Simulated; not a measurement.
The starting structures come from a database of crystals and need not be the phases stable at ambient conditions.

 Where the default PAW files enter, the runs use the earlier of the program's two default sets.

Consider the following.

```xyz
12
Lattice="6.0843 0.0000 0.0000 -2.6780 5.4632 0.0000 1.7031 2.7316 5.1629" Properties=species:S:1:pos:R:3 pbc="T T T"
V      4.7452     2.7316     2.5815
V      1.7031     2.7316     0.0000
Bi     0.0000     0.0000     0.0000
Bi     0.3641     5.4632     2.5815
O      2.0294     5.0264     4.2257
O      4.9590     1.3031     1.6442
O      1.9169     1.3031     0.9372
O      3.3684     2.2948     3.5187
O      4.5315     4.1601     1.6442
O      1.4893     4.1601     0.9372
O      6.1221     3.1684     3.5187
O      4.7831     5.9000     4.2257
```

Space group of this cell: I4_1/amd. The cell is taken as given; by r2SCAN its mean pressure is -0.8 GPa.

Method: r2SCAN (plane waves, PAW).

The current runs along the normal of the first two printed vectors; no spin-orbit coupling. Scaled by the factor s: both lengths across the current (ions clamped). Meshes 6×6×6 and 6×6 across the current in all rows. κ is read on an energy grid with steps of 0.14 eV, at the point nearest mid-gap: 1.33 eV above the valence top for s = 0.98 and 1.00, but 1.47 eV for s = 1.02. Part of the change between the two given rows may come from this shift in energy, so the slope isn't a pure strain response.

```tsv
s	mean pressure (GPa)	slowest mid-gap decay constant κ (1/Å)
0.98	6.8	?
1.00	-0.8	0.459
1.02	-7.1	0.472
```

Problem. Take the slope of the slowest mid-gap decay constant κ against ln s from the two given rows, extrapolate to s = 0.98, and say what the run there gives.

Solution. Slope = (0.472 − 0.459) / ln 1.02 = 0.656 1/Å. The line gives 0.459 + (0.656) × ln 0.98 = 0.446 1/Å. The run gives 0.445 1/Å, 0.001 1/Å under the line, 6 % of the predicted step.
